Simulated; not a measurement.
Start of a relaxation of fluorite-type NiSi2 (1 1 1) on silicon (1 1 1) (film strained to the substrate, faces as cut), prepared with a machine-learned potential:

```xyz
19
Lattice="3.8679 0.0000 -0.1488 1.9339 3.3497 -0.1411 0.9464 0.6057 25.4576" Properties=species:S:1:pos:R:3 pbc="T T T"
Si     1.9593     2.4354     1.7285
Si     3.8730     1.2919     0.9139
Si     2.0535     0.3851     4.9261
Si     2.0242     2.5942     4.0938
Si     4.1342     1.6113     7.9760
Si     2.1667     0.4775     7.2857
Si     2.3376     2.7629    11.1787
Si     4.2414     1.6377    10.3401
Si     2.4351     0.4768    14.3569
Si     6.2752     2.7126    13.3920
Ni     4.4139     1.4520    17.3393
Ni     2.6656     2.6623    20.3644
Ni     4.8243     3.9429    23.2477
Si     4.3933     3.7011    16.5890
Si     2.5099     2.5692    18.0219
Si     4.5527     1.5125    19.6315
Si     4.6550     3.8027    20.9586
Si     2.8438     2.7666    22.7181
Si     4.8375     1.7278    23.9946
```

These are PBE (plane waves to 420 eV, PAW) values and carry that method's errors. No spin–orbit coupling; the runs are not spin-polarised. Its k-point mesh 9×9×1, Fermi–Dirac width 0.05 eV.

Held fixed: cell quantities a, b, gamma; free forces relaxed under 0.04 eV/Å.

Problem. What does it relax into, and how much energy is released?

Solution. The energy falls by 0.221 eV, and the end is nearly trigonal: only small leftover distortions make its strict space group P1.

```xyz
19
Lattice="3.8680 0.0000 -0.1468 1.9337 3.3496 -0.1469 0.9727 0.5606 25.7970" Properties=species:S:1:pos:R:3 pbc="T T T"
Si     1.9795     2.3791     1.8209
Si     3.8846     1.2455     0.9913
Si     2.0988     0.2140     5.0252
Si     2.0695     2.4300     4.1897
Si     4.1498     1.3986     8.0817
Si     2.1867     0.2651     7.3928
Si     2.3328     2.5817    11.2847
Si     4.2377     1.4484    10.4493
Si     2.4516     0.4168    14.4831
Si     6.2904     2.6334    13.5067
Ni     4.5047     1.5997    17.5839
Ni     2.6854     2.7808    20.6361
Ni     4.7377     3.9679    23.5412
Si     4.4728     3.8143    16.6902
Si     2.5918     2.7282    18.2013
Si     4.5923     1.6488    19.8563
Si     4.6469     3.9135    21.2690
Si     2.7827     2.8390    23.0711
Si     4.7693     1.7528    24.4346
```
